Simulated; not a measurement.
**KF under a change: Ca on a K site, symmetric start**

Base system: a 16-atom supercell of KF in the rock salt structure (space group Fm-3m, No. 225; a = 5.319 Å) at its relaxed geometry.

Perturbation: one K atom is replaced by Ca, atoms relaxed at fixed cell.

All numbers come from plane-wave PAW DFT at the r2SCAN level (unnamed code 500 eV), without spin-orbit coupling, earlier PAW set. Settings: 4×4×4 k-points, 0.01 eV Fermi–Dirac smearing.

The pressure goes from zero to 1.4 GPa and the largest displacement of a host atom from its site in the perfect cell amounts to 0.38 Å. The mean distance from the defect site to its nearest host atoms falls by 0.38 Å to 2.28 Å.

Cost of the whole job for the changed cell (relaxation, final SCF and bands): about 4 core-minutes (a rough figure).

Other magnetic orders, which the real material may have, were not ruled out. In so small a cell the defect repeats every few ångströms: this is an ordered compound, not a dilute defect. A case with no gap was solved on a k-mesh chosen for an insulator, which is coarse for it. The defect started on the symmetric site and kept its symmetry, so it may sit on a saddle. Starting moments died away, wholly or in part, for Ca on a K site; another magnetic solution may exist. The defect cell is spin-polarised and ends with 0.0 μB.
